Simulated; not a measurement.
# Sc-slab (2×2) on hBN (√7×√7), twisted by 199.1° (the planes next to the gap being B/N below and Sc above; layers strained to one cell); the local minimum reached from a spacing of 3.1 Å, and another start can end elsewhere

Level of theory: PBE+D3(BJ) (plane waves to 420 eV, PAW). Spin–orbit coupling is left out. Its k-point mesh 6×6×1, Fermi–Dirac width 0.05 eV. A dipole correction is on.

gap between facing atomic planes: 1.98 Å
step of the vacuum level across the stack (top less bottom): +0.37 eV
in-plane strain of Sc-slab against the same thin slab relaxed alone: +2.5 %
interaction energy of the frozen layers: -84.1 meV/Å²
end of the close start of the same cell: spacing 1.98 Å, energy 0.0 meV/Å² against this one
interaction energy without the D3 term at this geometry: -48.1 meV/Å²
work functions of the lower and upper faces: 3.08 and 3.46 eV
estimate of the barrier from a rigid shift of the sheet's edges: withheld, since binding this strong or this close can mix the sheet's bands with the metal's
work function of the free Sc-slab face: 3.46 eV
electron barrier by the Schottky–Mott rule, from the layers frozen as in the stack: 2.07 eV

```xyz
30
Lattice="6.6377 0.0000 0.0000 -3.3189 5.7484 0.0000 0.0000 0.0000 28.7500" Properties=species:S:1:pos:R:3 pbc="T T T"
B      0.4858     1.3592     9.3090
B      0.0000     3.8323     9.6787
B      2.8568     0.5361     9.6067
B      2.3547     3.0063     9.6067
B      1.8989     5.4895     9.3090
B      4.7451     2.2060     9.6067
B     -2.3846     4.6481     9.3090
N      1.4275     0.2529     9.4015
N      0.9361     2.7073     9.4478
N      0.5062     5.2054     9.4478
N      3.3189     1.9161     9.5906
N      2.8241     4.3857     9.4015
N      5.7049     1.1098     9.4015
N     -1.4423     3.5841     9.4478
Sc    -1.5620     4.6865    11.6578
Sc     0.0412     2.0525    11.6578
Sc     1.5207     4.7579    11.6578
Sc     3.3189     1.9161    11.9648
Sc     0.0000     0.0000    14.1843
Sc    -1.6152     2.8810    14.2926
Sc     3.3026    -0.0417    14.2926
Sc     1.6315     2.9092    14.2926
Sc    -1.6594     4.7904    16.8039
Sc     0.0000     1.9161    16.8039
Sc     1.6594     4.7904    16.8039
Sc     3.3189     1.9161    16.7706
Sc     0.0000     0.0000    19.2949
Sc    -1.6594     2.8742    19.2526
Sc     3.3189     0.0000    19.2526
Sc     1.6594     2.8742    19.2526
```
